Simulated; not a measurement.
The starting structures come from a database of crystals and need not be the phases stable at ambient conditions.

Evanescent states of Te$_{2}$Mo (P-6m2, not sure to be the ambient phase, 3 atoms a cell, 26.9 Å³ an atom, 2 GPa at this level) along the normal of (101)

Level of theory: r2SCAN (plane waves, PAW).

The gap is the functional's own, uncorrected, and κ follows it; spin-orbit coupling is left out.

Energies count from the highest valence level on a 10×10×10 k-mesh, which misses the true band top: states still conduct at 0.035 eV above this zero. κ is the least over a 10×4 mesh across the current.

| E (eV) | κ (1/Å) | where |
|---|---|---|
| 0.10 | 0.092 | off Γ |
| 0.17 | 0.133 | off Γ |
| 0.24 | 0.158 | off Γ |
| 0.32 | ___ | off Γ |
| 0.39 | ___ | off Γ |
| 0.46 | ___ | off Γ |
| 0.53 | ___ | off Γ |
| 0.59 | ___ | off Γ |
| 0.67 | ___ | off Γ |
| 0.73 | ___ | off Γ |
| 0.81 | ___ | off Γ |
| 0.88 | 0.144 | off Γ |
| 0.94 | 0.117 | off Γ |
| 1.01 | 0.076 | off Γ |

**Question.** Complete the blanks.

**Answer.** 
- 0.32, κ (1/Å): 0.176
- 0.39, κ (1/Å): 0.189
- 0.46, κ (1/Å): 0.198
- 0.53, κ (1/Å): 0.204
- 0.59, κ (1/Å): 0.208
- 0.67, κ (1/Å): 0.198
- 0.73, κ (1/Å): 0.183
- 0.81, κ (1/Å): 0.166
